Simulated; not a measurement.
**Cs2AgBiBr6: element substitutions**

Take Cs₂AgBiBr₆ (space group Fm-3m, No. 225; a = 11.4769 Å) as the base.

Each row replaces one element on all its sites; cell and atoms are relaxed.

Levels (PAW, earlier PAW set): PBE (420 eV, spin-orbit coupling left out); PBEsol (420 eV, no spin-orbit coupling).

The base cell above is that of PBE; each level relaxes its own structures.

```
case     band gap, PBE  band gap, PBEsol
-------  -------------  ----------------
Bi → Pb           zero              zero
Ag → Cd           zero                 …
Br → F         2.76 eV                 …
```

Question: What belongs in the blanks?

Answer: 
- Ag → Cd, band gap, PBEsol: zero
- Br → F, band gap, PBEsol: 2.56 eV

The two levels differ by at most about 0.20 eV. They put the cases in the same order.

With Bi present, leaving out spin-orbit coupling can change the band edges. Stability against distortions was not tested. As relaxed here, Cs2AgPbBr6 and Cs2CdBiBr6 are hypothetical phases, not in the database extracts checked. For Cs2AgBiF6 in this form, whether it has been made was not checked. No Hubbard U is applied, and correlation can decide whether such a compound is a metal. All final runs are without spin polarisation. An odd electron count without spin: Cs2AgPbBr6 and Cs2CdBiBr6.
